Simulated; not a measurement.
TiN (rock salt; ideal stoichiometry), cell Ti32N32, begun in the crystal structure, held near 4 GPa [in the run: it stayed crystalline; mean temperature 311 K (target 300 K)]; MD at a mean temperature of 311 K and a mean pressure of 4.3 GPa, 2.5 ps sampled (in preparation the cell's shape was held), k-points: one point, (1/4, 1/4, 1/4), no spin polarisation or spin-orbit coupling.

Prepared at the same level. The single k-point off the zone centre breaks the cell's symmetry and adds a spurious shear stress. Nuclei are classical, so zero-point motion is missing. On the run's last frame a denser k-mesh moved the forces by 0.149 eV/Å rms, the static pressure by -0.09 GPa and the free energy by 1 meV/atom, which is about how far such values are converged. Warnings of the run: stress scf threshold loose, symmetry auto disabled.

### Question
Predict the first peak of g(Ti-Ti); density; volume per atom from PBE run with an electronic-structure code.

### Answer

- first peak of g(Ti-Ti): 2.99 Å, height 10.1
- density: 5.39 g/cm³
- volume per atom: 9.5 Å³
